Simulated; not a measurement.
**A constructed model of the (111)B surface of 3C silicon carbide, C-terminated, (√3x√3)R30° Pb adatom at H3 (bottom of the slab: 3 H on 3 bottom sites)**

These are r2SCAN, at the PBE geometry and the start's symmetry (plane waves to 500 eV, PAW) values and carry that method's errors.

Set-up: 28 atoms, 11.2 Å thick at the start with caps and adatoms (thin: gaps and levels are the slab's own); mesh 6x6x1; 0.025 eV smearing; dipole correction on; single point; on the structure that PBE left under its start's symmetry; spin-polarised, ending with about 1.0 μB a cell; orders that need a larger cell were not tried, no spin-orbit, no U. The program's check for a lower electronic state was not made. In PBE it is, or lies within 0.01 eV a 1x1 cell of, the lowest of the 2 structures of its composition computed so far; subsurface sites and larger cells were not tried.

- gap of the slab on its k-mesh = 0.24 eV
- highest filled level below the top vacuum level = 4.05 eV
- magnetic moment of the cell = 1.00 μB
- cost = roughly 7 core-minutes
